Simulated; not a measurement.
# Effect of isotropic strain −2.16 % on B

The reference is B in a hypothetical structure built from a prototype, not the icosahedral form stable at ambient pressure (space group Cmce, No. 64; a = 2.9379 Å, b = 5.3244 Å, c = 3.2639 Å).

Perturbation: every lattice vector is shortened by 2.16 %, atoms relaxed at fixed cell.

Computed with PBE (PAW; 420 eV plane waves; no spin-orbit coupling). Γ-centred 13×13×10 mesh, Fermi–Dirac width 0.05 eV.

| quantity | base | changed | shift |
|---|---|---|---|
| space group | Cmce (No. 64) | Cmce (No. 64) | – |
| energy relative to the base (free energy F) | 0 meV/atom | +23 meV/atom | +23 meV/atom |
| pressure | 0.0 GPa | 19.3 GPa | +19.3 GPa |
| band gap | zero | zero | – |
| largest internal atomic displacement | – | 0.003 Å | – |

Final structure:

```
CELL_PARAMETERS angstrom
      1.43723    -2.60472     0.00000
      1.43723     2.60472     0.00000
      0.00000     0.00000     3.19337
ATOMIC_POSITIONS crystal
  B  0.34358 0.65642 0.58954
  B  0.65642 0.34358 0.41046
  B  0.84358 0.15642 0.91046
  B  0.15642 0.84358 0.08954
```

Relaxations keep the symmetry of their start, so a distortion to a lower symmetry or another phase is not found.
